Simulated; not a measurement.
Input:

Host crystal: monolayer 1H WS2, with a band gap (PBE, scalar-relativistic without spin-orbit coupling).

End structure of Au on monolayer 1H WS2, one in a 3x3 cell, started at the site 'top S':

```yaml
crystal:
  lattice:
    - [9.56220, 0.00000, 0.00000]
    - [-4.78110, 8.28111, 0.00000]
    - [0.00000, 0.00000, 22.50000]
  atoms:
    - { symbol: W, position: [0.11110, 0.22248, 0.49996] }
    - { symbol: W, position: [0.11117, 0.55571, 0.49989] }
    - { symbol: W, position: [0.11110, 0.88886, 0.49996] }
    - { symbol: W, position: [0.44472, 0.22248, 0.49996] }
    - { symbol: W, position: [0.44444, 0.55556, 0.50000] }
    - { symbol: W, position: [0.44445, 0.88912, 0.50000] }
    - { symbol: W, position: [0.77787, 0.22241, 0.49989] }
    - { symbol: W, position: [0.77787, 0.55571, 0.49989] }
    - { symbol: W, position: [0.77800, 0.88912, 0.50000] }
    - { symbol: S, position: [0.22230, 0.11127, 0.56927] }
    - { symbol: S, position: [0.22229, 0.44489, 0.56988] }
    - { symbol: S, position: [0.22229, 0.77764, 0.56988] }
    - { symbol: S, position: [0.55593, 0.11129, 0.56989] }
    - { symbol: S, position: [0.55593, 0.44489, 0.56988] }
    - { symbol: S, position: [0.55563, 0.77793, 0.56982] }
    - { symbol: S, position: [0.88869, 0.11129, 0.56989] }
    - { symbol: S, position: [0.88897, 0.44461, 0.56975] }
    - { symbol: S, position: [0.88869, 0.77764, 0.56988] }
    - { symbol: S, position: [0.22230, 0.11127, 0.43001] }
    - { symbol: S, position: [0.22227, 0.44453, 0.43007] }
    - { symbol: S, position: [0.22228, 0.77798, 0.43008] }
    - { symbol: S, position: [0.55560, 0.11130, 0.43008] }
    - { symbol: S, position: [0.55560, 0.44453, 0.43007] }
    - { symbol: S, position: [0.55563, 0.77793, 0.43020] }
    - { symbol: S, position: [0.88904, 0.11130, 0.43008] }
    - { symbol: S, position: [0.88897, 0.44461, 0.43007] }
    - { symbol: S, position: [0.88904, 0.77798, 0.43008] }
    - { symbol: Au, position: [0.22230, 0.11126, 0.67466] }
```

Slab: 28 atoms; k 2x2x1, smearing 0.01 eV, dipole-corrected; 1 atoms held, the rest relaxed; held to the part of the start's symmetry that mesh and held atoms allow; spin-polarised, ending with about 1.0 μB a cell; orders that need a larger cell were not tried, no spin-orbit, no U, no dispersion correction. At the end it is bonded to S. In PBE it is, or lies within 0.03 eV of, the lowest of the starts that converged.

A negative adsorption energy means that the adsorbate is more stable on the surface than in its reference.

**Question.** Predict the change of the step from the bottom to the top vacuum level, against the clean slab from the program with PBE.

**Answer.** 0.28 eV

**Question.** Estimate the adsorption energy against an atom of fcc Au that PBE returns for this input.

**Answer.** 236 kJ/mol
